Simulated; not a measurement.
Cell of InSb/CdTe (001) superlattice on CdTe, mixed-cation interfaces in a 1x2 pattern, relaxed at this level with a, b, angles of the cell held:

```
CELL_PARAMETERS angstrom
      4.67978     0.00000     0.00000
      0.00000     9.35956     0.00000
      0.00000     0.00000    39.84114
ATOMIC_POSITIONS crystal
  Cd 0.00000 0.00000 0.00309
  In 0.00000 0.50000 0.00150
  Sb 0.50000 0.00000 0.04090
  Sb 0.50000 0.50000 0.04269
  In 0.50000 0.24240 0.08346
  In 0.50000 0.75760 0.08346
  Sb 0.00000 0.25181 0.12521
  Sb 0.00000 0.74819 0.12521
  In 0.00000 0.00000 0.16647
  In 0.00000 0.50000 0.16737
  Sb 0.50000 0.00000 0.20829
  Sb 0.50000 0.50000 0.20903
  In 0.50000 0.24887 0.25039
  In 0.50000 0.75113 0.25039
  Sb 0.00000 0.24859 0.29209
  Sb 0.00000 0.75141 0.29209
  In 0.00000 0.00000 0.33441
  In 0.00000 0.50000 0.33327
  Sb 0.50000 0.00000 0.37621
  Sb 0.50000 0.50000 0.37480
  In 0.50000 0.25329 0.41727
  In 0.50000 0.74671 0.41727
  Sb 0.00000 0.24182 0.45890
  Sb 0.00000 0.75818 0.45890
  Cd 0.00000 0.00000 0.50125
  In 0.00000 0.50000 0.49553
  Te 0.50000 0.00000 0.54325
  Te 0.50000 0.50000 0.54135
  Cd 0.50000 0.24793 0.58406
  Cd 0.50000 0.75207 0.58406
  Te 0.00000 0.25279 0.62563
  Te 0.00000 0.74721 0.62563
  Cd 0.00000 0.00000 0.66645
  Cd 0.00000 0.50000 0.66786
  Te 0.50000 0.00000 0.70813
  Te 0.50000 0.50000 0.70937
  Cd 0.50000 0.24825 0.75024
  Cd 0.50000 0.75175 0.75024
  Te 0.00000 0.24797 0.79186
  Te 0.00000 0.75203 0.79186
  Cd 0.00000 0.00000 0.83411
  Cd 0.00000 0.50000 0.83252
  Te 0.50000 0.00000 0.87601
  Te 0.50000 0.50000 0.87398
  Cd 0.50000 0.25423 0.91644
  Cd 0.50000 0.74577 0.91644
  Te 0.00000 0.25046 0.95824
  Te 0.00000 0.74954 0.95824
```

All values below come from PBE (plane waves to 420 eV, PAW). Spin–orbit coupling is left out. Its k-point mesh 7×4×1, Fermi–Dirac width 0.01 eV.

Question: Give the plane-averaged electrostatic potential energy of an electron along the normal (the smooth PAW potential), about its mean over the cell.

Answer: (z (Å), V (eV)): (0.000, -1.06); (0.295, -1.04); (0.738, -0.45); (1.033, -0.46); (1.328, -0.75); (1.623, -0.91); (2.066, -0.58); (2.361, -0.11); (2.656, -0.33); (2.951, -1.25); (3.394, -1.83); (3.689, -1.28); (3.984, -0.34); (4.279, -0.10); (4.722, -0.76); (5.017, -0.90); (5.312, -0.70); (5.607, -0.23); (6.050, -0.52); (6.345, -1.46); (6.640, -1.86); (6.935, -1.51); (7.378, -0.21); (7.673, -0.19); (7.968, -0.67); (8.411, -0.88); (8.706, -0.61); (9.001, -0.12); (9.296, -0.31); (9.739, -1.61); (10.034, -1.84); (10.329, -1.32); (10.624, -0.38); (11.067, -0.30); (11.362, -0.75); (11.657, -0.89); (11.952, -0.70); (12.395, -0.07); (12.690, -0.47); (12.985, -1.41); (13.280, -1.84); (13.723, -1.08); (14.018, -0.22); (14.313, -0.16); (14.608, -0.64); (15.051, -0.85); (15.346, -0.58); (15.641, -0.09); (16.084, -0.66); (16.379, -1.56); (16.674, -1.81); (16.969, -1.30); (17.412, -0.11); (17.707, -0.27); (18.002, -0.74); (18.297, -0.93); (18.740, -0.69); (19.035, -0.54); (19.330, -0.63); (19.625, -0.94); (20.068, -0.72); (20.363, 0.17); (20.658, 0.63); (20.953, 0.58); (21.396, 2.62); (21.691, 3.09); (21.986, 1.58); (22.282, 0.38); (22.724, 0.31); (23.019, -0.12); (23.314, -0.32); (23.610, 0.02); (24.052, 0.22); (24.347, 0.60); (24.642, 2.16); (25.085, 2.82); (25.380, 1.14); (25.675, 0.21); (25.971, 0.32); (26.413, -0.22); (26.708, -0.26); (27.003, 0.16); (27.299, 0.27); (27.741, 0.94); (28.036, 2.62); (28.331, 3.05); (28.627, 1.50); (29.069, 0.18); (29.364, 0.27); (29.660, -0.16); (29.955, -0.32); (30.397, 0.27); (30.692, 0.21); (30.988, 0.65); (31.283, 2.25); (31.725, 2.73); (32.020, 1.02); (32.316, 0.17); (32.758, 0.16); (33.053, -0.27); (33.349, -0.27); (33.644, 0.17); (34.086, 0.21); (34.381, 1.00); (34.677, 2.66); (34.972, 2.95); (35.414, 0.65); (35.709, 0.14); (36.005, 0.19); (36.300, -0.23); (36.742, -0.20); (37.038, 0.25); (37.333, 0.18); (37.628, 0.65); (38.070, 2.97); (38.366, 2.66); (38.661, 1.03); (38.956, 0.48); (39.398, 0.01); (39.694, -0.82)
